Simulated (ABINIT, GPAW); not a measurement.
A GPAW input for a self-consistent single point of a (001) slab of Y (cut from a parent of space group no. 194; 4 atoms in the cell) (DFT PBE, plane waves, GPAW PAW datasets PBE (gpaw-data 1.0.1)):

```python
from ase import Atoms
from ase.units import GPa
from gpaw import GPAW, PW

atoms = Atoms(['Y', 'Y', 'Y', 'Y'],
              cell=[[3.637517, 0.000000, 0.000000],
                    [-1.818759, 3.150182, 0.000000],
                    [0.000000, 0.000000, 24.738500]],
              scaled_positions=[[0.000000, 0.000000, 0.676617],
                                [0.000000, 0.000000, 0.441126],
                                [0.333333, 0.666667, 0.323383],
                                [0.666667, 0.333333, 0.558874]],
              pbc=True)

calc = GPAW(mode=PW(600),
            xc='PBE',
            kpts={'size': (10, 10, 1), 'gamma': True},
            occupations={'name': 'methfessel-paxton', 'width': 0.2, 'order': 0},
            nbands=-10,
            convergence={'density': 1e-05, 'energy': 1e-05},
            symmetry={'symmorphic': False, 'tolerance': 0.0005},
            maxiter=150)

atoms.calc = calc

energy = atoms.get_potential_energy()
print('Energy (eV):', round(energy, 6))
forces = atoms.get_forces()
print('Forces (eV/Ang):')
print(forces.round(5))
stress = atoms.get_stress()
print('Stress (GPa, Voigt):', (stress / GPa).round(4))
```

Problem. Give the ABINIT input for the same structure, mesh, smearing and functional.

Solution. One input that does it (others would too):

```
# Y, JTH v2.0 PBE PAW
pp_dirpath "./"
pseudos "Y.GGA_PBE-JTH.xml"
acell 6.8739107633 6.8739107633 46.7489897341
rprim
         1.0000000000    0.0000000735    0.0000000000
        -0.5000000636    0.8660253671    0.0000000000
         0.0000000000    0.0000000000    1.0000000000
natom 4
ntypat 1
znucl 39
typat 1 1 1 1
xred
         0.0000000000    0.0000000000    0.6766170000
         0.0000000000    0.0000000000    0.4411260000
         0.3333333333    0.6666666667    0.3233830000
         0.6666666667    0.3333333333    0.5588740000
ecut 40 Ry
pawecutdg 80 Ry
ixc 11
occopt 7
tsmear 0.00734986
nband 29
kptopt 1
ngkpt 10 10 1
nshiftk 1
shiftk 0 0 0
nstep 80
tolvrs 1.0e-08
diemac 10
prtwf 0
prtden 0
prtvol 1
enunit 1
```

Basis settings and potentials, where a program has them, do not carry over. This input uses DFT, PBE, plane waves, PAW (JTH v2.0 PBE PAW).

The starting cell was generated: these elements placed on a structure prototype, without a prior relaxation; it need not be a known phase or ordering of this composition. The slab is cut from that crystal, and its faces are unrelaxed. Its lattice was rescaled in the plane by a random factor within 2.5 % of one.
